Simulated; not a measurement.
**Zr on the Mo site (Zr_Mo) in monolayer 1H MoS2**

Calculation: PBE, PAW (plane waves to 420 eV). Details: 48-site cell; 3×3×1 Γ-centred k-points; start: the Mo site; energies good to tenths of an eV.

Neighbours after relaxation, in Å: of the Zr atom: S 2.52, S 2.52, S 2.52, S 2.52, S 2.52, S 2.52.

Formation energies E_f are those of the neutral cell. Chemical conditions: Mo-rich (Δμ(Mo) = 0.00 eV, Δμ(Zr) = -2.02 eV, bounded by ZrS2 (P-3m1); only phases computed here count, gases as isolated molecules at 0 K); S-rich (Δμ(Mo) = -2.70 eV, Δμ(Zr) = -4.97 eV, bounded by ZrS3 (P2_1/m); only phases computed here count, gases as isolated molecules at 0 K). Reference phases: Mo: bcc Mo, Zr: hcp Zr.

| charge | moment (μB) | point group | largest move off a lattice site (Å) | E_f, Mo-rich (eV) | E_f, S-rich (eV) |
|---|---|---|---|---|---|
| 0 | not spin-polarised | D3h | 0.13 | 1.86 | 2.11 |

Point groups are those of the whole cell at tolerances of 0.03 and 0.1 Å ("near" where only the looser one holds); none is given for unsettled states.

All states together cost about 50 core-minutes (a rough figure).
